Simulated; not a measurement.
The parent structure is SiC in the wurtzite structure (space group P6_3mc, No. 186; a = 3.076 Å, c = 5.048 Å). Axes: x lies along a and z along c of the hexagonal cell.

The change: the symmetric strain tensor [0.0026 -0.0075 0.0029; -0.0075 -0.0181 0.0062; 0.0029 0.0062 0.0034], atoms relaxed at fixed cell.

Levels (PAW, earlier PAW set): PBEsol (420 eV, no SOC); r2SCAN (500 eV, no spin-orbit coupling).

The geometry is relaxed with PBEsol.

- PBEsol gap character = indirect, Γ → k = (1/3, 1/3, 0) in the run's primitive reciprocal basis
- PBEsol band gap = 1.89 eV
- PBEsol smallest direct gap = 3.88 eV
- PBEsol width of the top valence band = 4.08 eV

With r2SCAN at the same geometry, the gap character remains indirect, Γ → k = (1/3, 1/3, 0) in the run's primitive reciprocal basis; the band gap rises by 0.52 eV to 2.41 eV; the smallest direct gap rises by 0.62 eV (3.88 eV → 4.50 eV); the width of the top valence band increases by 0.117 eV, from 4.08 eV to 4.19 eV.

Single points use the geometry relaxed with PBEsol. No phonon test of stability was made. Labels are those of the standard path for the cell's own space group.
